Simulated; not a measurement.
Variants of one calculation on MoS2 (P1, 6 atoms in the cell)

```
MoS2
1.0
    3.19224     0.00000     0.00000
   -1.59612     2.76456     0.00000
    0.00000     0.00000    13.37829
Mo S
2 4
Cartesian
  1.63994   1.00863   3.39750
 -0.04188   1.75184  10.03416
  1.56159   0.93844   8.41248
 -0.04366   1.77875   4.87501
 -0.00373   1.82144   1.71474
  1.67611   0.99459  11.70100
```

Base run A: HSE06, default PAW files made with PBE, self-consistent single point.

Its settings: basis.ecutwfc = 30.9 Ry; kpoints.mp_grid.grid = 5 5 1; hamiltonian.xc = hse06; hamiltonian.pseudopotentials = {kind: paw} (the program's default PAW files); scf.occupations.method = fixed.

The starting cell comes from a database of computed structures (which also holds hypothetical and non-ambient phases and stackings), without a prior relaxation at this level. Its atoms were displaced at random from the sites of space group no. 194. The base run's pressure of about -7 GPa is that of the displaced atoms in this cell, so it does not by itself show how far the cell is from its equilibrium volume. In the base run, forces exceed 1 eV/Å. The program's pressure includes its estimate of the finite-basis (Pulay) stress.

ΔF is the free energy per atom less that of run A. A dash stands where there is no value to compare (another energy zero or no entropy term, no result, no spin, no clean gap, or a mesh too coarse for one). Total energies depend on the potentials, the functional and any Hubbard or dispersion term, so they are compared only between runs that share all of them.

Runs D sample the zone with one or two k-points, far too few for so small a cell.

```tsv
run	change	ΔF (meV/atom)	pressure (GPa)	largest force (eV/Å)	gap on the mesh (eV)	k-points
A	base	0.00	-7.01	4.466	1.662	13
B	hamiltonian.xc: hse06 → pbesol [PBEsol]	–	-6.77	4.157	1.068	13
C	hamiltonian.xc: hse06 → pbe0 [PBE0]	–	-7.10	4.509	2.338	13
D	kpoints.mp_grid.grid: 5 5 1 → 2 2 1; kpoints.mp_grid.shift: default → 0.5 0.5 0.5	-167.3	-8.51	4.340	2.894	2
E	scf.convergence.dr2_threshold: default (1e-07 eV) → 1e-12 eV	0.00	-7.01	4.466	1.662	13
F	scf.mixing.algorithm: default (the program chose MSR1) → broyden	0.00	-7.01	4.466	1.662	13
G	scf.mixing.preconditioner: default (the program chose none) → kerker	0.00	-7.01	4.466	1.662	13
H	scf.exx.singularity: default → gygi_baldereschi	–	-7.02	4.466	1.663	13
```

Run D against A: The free energy goes down by 167 meV/atom, the pressure goes from -7.01 to -8.51 GPa, the largest force goes from 4.466 to 4.340 eV/Å and the gap on the mesh goes from 1.662 to 2.894 eV.

Run C against A: The pressure moves little (-7.01 to -7.10 GPa), the largest force goes from 4.466 to 4.509 eV/Å and the gap on the mesh goes from 1.662 to 2.338 eV.

Run B against A: The pressure goes from -7.01 to -6.77 GPa, the largest force goes from 4.466 to 4.157 eV/Å and the gap on the mesh goes from 1.662 to 1.068 eV.

Keys are those of the program.
